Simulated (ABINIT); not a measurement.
A self-consistent single point of KF (Fm-3m, 2 atoms in the cell) with ABINIT.

Computed with PBEsol, norm-conserving pseudopotentials (PseudoDojo nc-sr-04 PBEsol standard) (plane waves; ABINIT).

```xyz
2
Lattice="0.0000 2.6244 2.6244 2.6244 0.0000 2.6244 2.6244 2.6244 0.0000" Properties=species:S:1:pos:R:3 pbc="T T T"
K      0.0000     0.0000     0.0000
F      2.6244     2.6244     2.6244
```

Reference input (self-consistent single point, DFT, PBE, plane waves, norm-conserving pseudopotentials (PseudoDojo nc-sr-05 PBE standard)): pseudos = [K.upf, F.upf]; ecut = 42 Ha; occopt = 1; ngkpt = 6 6 6; nshiftk = 1; shiftk = 0 0 0; potentials = PseudoDojo nc-sr-05 PBE standard; nband = 12; kptopt = 1; nstep = 50; toldfe = 1e-09 Ha; diemac = 4. This run's input differs from it in these lines:

```diff
@@ -1,2 +1,2 @@
-# KF, PseudoDojo nc-sr-05 PBE standard
+# KF, PseudoDojo nc-sr-04 PBEsol standard
 pp_dirpath "./"
```

Its files differ too (potentials: PseudoDojo nc-sr-05 PBE standard → PseudoDojo nc-sr-04 PBEsol standard).

Output (repeated stretches shortened):

```
--- !BeginCycle
solver: {iscf: 7, nstep: 50, nline: 4, wfoptalg: 0, }
tolerances: {toldfe: 1.00E-09, }
...

     iter   Etot(hartree)      deltaE(h)  residm     vres2
 ETOT  1  -54.572797181511    -5.457E+01 5.721E-02 6.139E+02
 ETOT  2  -54.499314827166     7.348E-02 2.117E-02 9.392E+02
 ETOT  3  -54.663984296012    -1.647E-01 6.181E-03 3.807E+01
 ETOT  4  -54.670013579951    -6.029E-03 3.365E-03 1.231E-01
 ETOT  5  -54.670019464430    -5.884E-06 1.697E-03 3.807E-02
 ETOT  6  -54.670022564051    -3.100E-06 1.640E-03 7.491E-04
 ETOT  7  -54.670022647852    -8.380E-08 8.035E-04 1.565E-04
 ETOT  8  -54.670022663221    -1.537E-08 6.074E-04 5.674E-06
 ETOT  9  -54.670022663811    -5.904E-10 3.221E-04 5.647E-08
 ETOT 10  -54.670022663816    -4.960E-12 2.073E-04 2.005E-09
 At SCF step   10, etot is converged :
  for the second time, diff in etot=  4.960E-12 < toldfe=  1.000E-09

 Cartesian components of stress tensor (hartree/bohr^3)
  sigma(1 1)= -3.67052116E-05  sigma(3 2)=  0.00000000E+00
  sigma(2 2)= -3.67052116E-05  sigma(3 1)=  0.00000000E+00
  sigma(3 3)= -3.67052116E-05  sigma(2 1)=  0.00000000E+00

 ----iterations are completed or convergence reached----

 reduced coordinates (array xred) for    2 atoms
       0.000000000000      0.000000000000      0.000000000000
       0.500000000000      0.500000000000      0.500000000000
 cartesian forces (eV/Angstrom) at end:
    1     -0.00000000000000    -0.00000000000000    -0.00000000000000
    2     -0.00000000000000    -0.00000000000000    -0.00000000000000
 frms,max,avg= 0.0000000E+00 0.0000000E+00   0.000E+00  0.000E+00  0.000E+00 e/A
   [... lines left out ...]
 Fermi (or HOMO) energy (eV) =   0.34456   Average Vxc (eV)=  -8.97239
   [... lines left out ...]
total_energy        : -5.46700226638164E+01
total_energy_eV     : -1.48764697234001E+03
band_energy         : -5.16667930881640E+00
...

-Cartesian components of stress tensor (GPa)         [Pressure=  1.0799E+00 GPa]
- sigma(1 1)= -1.07990443E+00  sigma(3 2)=  0.00000000E+00
- sigma(2 2)= -1.07990443E+00  sigma(3 1)=  0.00000000E+00
- sigma(3 3)= -1.07990443E+00  sigma(2 1)=  0.00000000E+00

 Calculation completed.
```

The run converged in 10 iterations. Against the reference run the pressure goes from 3.43 to 1.08 GPa and the gap on the mesh goes from 6.492 to 6.339 eV.

The starting cell comes from a database of computed structures (which also holds hypothetical and non-ambient phases and stackings), without a prior relaxation at this level. Its lattice was rescaled by a random factor within 2.5 % of one.
